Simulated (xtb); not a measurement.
xtb 6.7.1, GFN2-xTB: Ca(Cl)(hfac) (FC(F)(F)C1=CC(=[O]->[Ca]([Cl])[O]1)C(F)(F)F), 16 atoms. The geometry is a generated start, not checked to be a minimum at this level.

```
Property                   Value
-----------------  -------------
run flags                 --grad
method                  GFN2-xTB
--acc                1 (default)
--etemp (K)        300 (default)
basis functions               73
valence electrons             84
```

```xyz
16

Ca     1.5915     2.1710     0.1197
Cl     1.2189     4.4087     0.7385
F     -0.1854    -0.8079     3.3924
C      0.3497    -1.2543     2.2554
F     -0.2576    -2.4020     1.9470
F      1.6391    -1.5421     2.5016
C      0.2896    -0.1763     1.1515
C     -0.2852    -0.5210    -0.0684
C     -0.2851     0.3718    -1.1418
C     -0.9395    -0.1606    -2.4371
F     -0.8716     0.7385    -3.4155
F     -0.3103    -1.2690    -2.8639
F     -2.2246    -0.4825    -2.2615
O      0.1939     1.5141    -1.1988
O      0.8126     0.9039     1.4760
H     -0.7359    -1.4924    -0.1952
```

One run each on 1 thread. Values of broydamp tried: 0.02, 0.05, 0.1, 0.2, 0.4 (default), 0.6, 0.8, 1.

Predict the course of the SCC iterations along this series.

Fewest SCC iterations: 0.2 with 19. The count rises to 42 at 0.02. All converge to one solution.

| broydamp | SCC iterations | end |
|---|---|---|
| 0.02 | 42 | same solution |
| 0.05 | 26 | same solution |
| 0.1 | 21 | same solution |
| 0.2 | 19 | same solution |
| 0.4 (default) | 30 | same solution |
| 0.6 | 30 | same solution |
| 0.8 | 31 | same solution |
| 1 | 35 | same solution |
